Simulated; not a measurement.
**Response to strain in TlBr**

Consider TlBr in the CsCl type structure (space group Pm-3m, No. 221; a = 3.9145 Å). Axes: x, y, z lie along the cube axes.

Strains are applied to the cell and any free atomic positions relax; under biaxial strain the out-of-plane vector relaxes too.

Calculations: unnamed code, PBEsol, PAW, cutoff 420 eV, no SOC.

Candidates:
(a) biaxial strain +0.83 %, plane normal [111], relaxed out of plane
(b) biaxial strain +2.08 %, plane normal [111], relaxed out of plane
(c) biaxial strain −2.08 %, plane normal [111], relaxed out of plane

Notes on the quantities. in-plane stress: mean in-plane stress (compression positive).

**Question.** Order them by in-plane stress, lowest first.

**Answer.** (b) biaxial strain +2.08 %, plane normal [111], relaxed out of plane (-0.8 GPa), (a) biaxial strain +0.83 %, plane normal [111], relaxed out of plane (-0.3 GPa), (c) biaxial strain −2.08 %, plane normal [111], relaxed out of plane (+0.8 GPa)

No phonon test of stability was made.
